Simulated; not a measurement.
ZrO2: response to strain

Base system: ZrO$_{2}$ in the fluorite structure (space group Fm-3m, No. 225).

```
ZrO2
1.0
    0.00000     2.55794     2.55794
    2.55794     0.00000     2.55794
    2.55794     2.55794     0.00000
Zr O
1 2
Cartesian
  0.00000   0.00000   0.00000
  1.27897   1.27897   1.27897
  3.83691   3.83691   3.83691
```

Cartesian axes are those of the cell as printed.

Strains are applied to the cell and any free atomic positions relax; under biaxial strain the out-of-plane vector relaxes too.

Method: PBE, no spin-orbit coupling.

Notes on the quantities. pressure: mean of the normal stresses, compression positive; energy relative to the base: free energy F.

| variant | gap character | pressure | band gap | energy relative to the base | smallest direct gap |
|---|---|---|---|---|---|
| base | indirect, X → Γ | 0.0 kbar | 3.32 eV | 0 meV/atom | 3.75 eV |
| biaxial strain +1.56 %, plane normal [110], relaxed out of plane | indirect, T → Γ | -37.8 kbar | 3.15 eV | +6.3 meV/atom | 3.63 eV |
| biaxial strain +3.19 %, plane normal [111], relaxed out of plane | indirect, F → Γ | -52.8 kbar | 3.27 eV | +18 meV/atom | 3.68 eV |
| isotropic strain +1.19 % | indirect, X → Γ | -77.9 kbar | 3.22 eV | +10 meV/atom | 3.62 eV |
| isotropic strain +5.38 % | indirect, X → Γ | -265.9 kbar | 2.86 eV | +181 meV/atom | 3.19 eV |
| tensor shear ε_yz = −2.16 % | indirect, X → Γ | 2.6 kbar | 3.31 eV | +4.0 meV/atom | 3.75 eV |

A biaxial case was relaxed in a doubled cell and then solved in the primitive one. Whether these cells are dynamically stable was not tested. This is not the structure that ZrO2 has at room temperature and ambient pressure. Labels are those of the standard path for the cell's own space group.
